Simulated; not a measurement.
Cell A: BaTiO3 (cubic perovskite, Pm-3m), 5 atoms in the cell; spin state with PBE: run without spin, k-point mesh 8×8×8 on the run's own vectors.
BaTiO$_{3}$ is taken in the cubic space group Pm-3m (No. 221), the cubic perovskite structure, Pearson symbol cP5. Lattice parameters: a = b = c = 4.019 Å, α = β = γ = 90.00°. Ba on 1b is surrounded by 12 O at 2.842 Å (cuboctahedral). Ti on 1a sees 6 O at 2.010 Å (octahedral). O on 3d is coordinated by 2 Ti at 2.010 Å and 4 Ba at 2.842 Å (octahedral). (Neighbours: up to the widest gap in distance over summed covalent radii, below 1.35, at either atom; cation-cation and far metal-metal contacts left out.)

Cell B: BaTiO3 (P4mm), 5 atoms in the cell; spin state with PBE: run without spin, k-point mesh 8×8×8 on the run's own vectors.
```
CELL_PARAMETERS angstrom
      3.98560     0.00000     0.00000
      0.00000     3.98560     0.00000
      0.00000     0.00000     4.20048
ATOMIC_POSITIONS crystal
  Ba 0.50000 0.50000 0.59120
  Ti 0.00000 0.00000 0.10846
  O  0.00000 0.50000 0.06025
  O  0.50000 0.00000 0.06025
  O  0.00000 0.00000 0.53984
```

Cell C: BaTiO3 (Amm2), 5 atoms in the cell; spin state with PBE: run without spin, k-point mesh 8×8×8 on the run's own vectors.
```xyz
5
Lattice="-3.9724 0.0000 0.0000 0.0000 2.8905 2.9156 0.0000 2.8905 -2.9156" Properties=species:S:1:pos:R:3 pbc="T T T"
Ba     0.0000     2.8905    -2.8673
Ti    -1.9862     2.8905     0.1428
O     -1.9862     4.2872     1.3502
O     -1.9862     1.4939     1.3502
O      0.0000     2.8905    -0.0933
```

Cell D: BaTiO3 (R3m), 5 atoms in the cell; spin state with PBE: run without spin, k-point mesh 8×8×8 on the run's own vectors.
```cif
data_Ba3O9Ti3
_chemical_formula_sum 'Ba3 Ti3 O9'
_space_group_name_H-M_alt 'R3m :H'
_space_group_IT_number 160
_space_group_name_Hall 'R 3 -2"'
_cell_length_a 5.72640
_cell_length_b 5.72640
_cell_length_c 7.06901
_cell_angle_alpha 90.000
_cell_angle_beta 90.000
_cell_angle_gamma 120.000
loop_
_atom_site_label
_atom_site_type_symbol
_atom_site_symmetry_multiplicity
_atom_site_Wyckoff_symbol
_atom_site_fract_x
_atom_site_fract_y
_atom_site_fract_z
_atom_site_occupancy
Ba1 Ba 3 a 0.00000 0.00000 0.99653 1
Ti1 Ti 3 a 0.00000 0.00000 0.48229 1
O1 O 9 b 0.00711 0.50355 0.01670 1
```
(The calculation used a cell of 5 atoms; values per cell refer to that cell.)

Computed with an electronic-structure code (plane waves, PAW), the program's default PAW set, cutoff 500 eV. The structures are at rest with PBE; other levels are single points on them. Neutral cells; Fermi-Dirac smearing of at most 0.05 eV in the solids, energies taken to zero width. The lattices are those relaxed with PBE, so at other levels the solids can be strained. The structures are the rest points that the relaxations reached, not proven lowest. Spin-orbit coupling is left out. A dispersion term ran beside these levels; it doesn't touch the electrons. Gaps are highest filled to lowest empty Kohn-Sham level on the run's k-point mesh, states of defects and surfaces included; edges off the mesh make the true gap smaller, and under 0.08 eV counts as none; a gap is called direct where the least direct separation is within 0.02 eV of it.

Q: Order them by band gap (eV) (highest first) at the level r2SCAN.

A: D (2.99 (indirect)), C (2.75 (indirect)), B (2.20 (indirect)), A (2.13 (indirect))

The program is a quantum-chemistry and plane-wave code.
